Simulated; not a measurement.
Given:

```yaml
crystal:
  lattice:
    - [0.00000, 3.11835, 3.11835]
    - [3.11835, 0.00000, 3.11835]
    - [3.11835, 3.11835, 0.00000]
  atoms:
    - { symbol: Ga, position: [0.00000, 0.00000, 0.00000] }
    - { symbol: Sb, position: [0.25000, 0.25000, 0.25000] }
```

The numbers are results of PBE with spin-orbit coupling, rigid bands (plane waves, PAW), not measurements. Condition of this run: hydrostatic pressure of -2.7 GPa (compression positive) (the target of the relaxation). Cell: cell and atoms relaxed with PBEsol, then loaded as said.

Problem. Is this a good metal at this level?

Solution. No. No gap shows, but r2SCAN opens one on the same cell, so the missing gap may be the functional's error (that test had no spin-orbit coupling). N(E_F) = 0.0099 states/eV a cell at 300 K and the Drude plasma energy along the best axis is 0.199 eV, more than ten times under that of a simple or noble metal.
